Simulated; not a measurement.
## PbI2: response to strain

Consider PbI$_{2}$ in the CdI2 type structure (space group P-3m1, No. 164).

```
PbI2
1.0
    4.55901     0.00000     0.00000
   -2.27951     3.94822     0.00000
    0.00000     0.00000     6.97266
Pb I
1 2
Direct
  0.00000   0.00000   0.00000
  0.33333   0.66667   0.27094
  0.66667   0.33333   0.72906
```

Cartesian axes are those of the cell as printed.

Strains are applied to the cell and any free atomic positions relax; under biaxial strain the out-of-plane vector relaxes too; under stress the whole cell relaxes.

Levels (PAW): PBE-D3(BJ) (420 eV, no SOC); PBEsol-D3(BJ) (420 eV, no SOC).

The base cell above is that of PBE-D3(BJ); each level relaxes its own structures.

```json
[
 {"case": "biaxial strain −0.56 %, plane normal [001], relaxed out of plane", "band gap, PBE-D3(BJ)": "2.19 eV", "band gap, PBEsol-D3(BJ)": "1.92 eV"},
 {"case": "biaxial strain +1.84 %, plane normal [001], relaxed out of plane", "band gap, PBE-D3(BJ)": "2.16 eV", "band gap, PBEsol-D3(BJ)": "1.91 eV"},
 {"case": "isotropic strain −5.67 %", "band gap, PBE-D3(BJ)": "1.83 eV", "band gap, PBEsol-D3(BJ)": "1.51 eV"},
 {"case": "uniaxial strain ε_zz = +4.71 %", "band gap, PBE-D3(BJ)": "2.34 eV", "band gap, PBEsol-D3(BJ)": "[?]"},
 {"case": "uniaxial stress, 1 GPa compression along z", "band gap, PBE-D3(BJ)": "1.96 eV", "band gap, PBEsol-D3(BJ)": "[?]"}
]
```

### Question
What belongs in the blanks?

### Answer

- uniaxial strain ε_zz = +4.71 %, band gap, PBEsol-D3(BJ): 2.10 eV
- uniaxial stress, 1 GPa compression along z, band gap, PBEsol-D3(BJ): 1.82 eV

PBE-D3(BJ) lies above PBEsol-D3(BJ) in every row, by 0.14 eV to 0.32 eV. They put the cases in the same order.

Spin-orbit coupling, missing from the scalar runs, can matter with I and Pb. Beyond what the load breaks, stability against distortions was not tested.
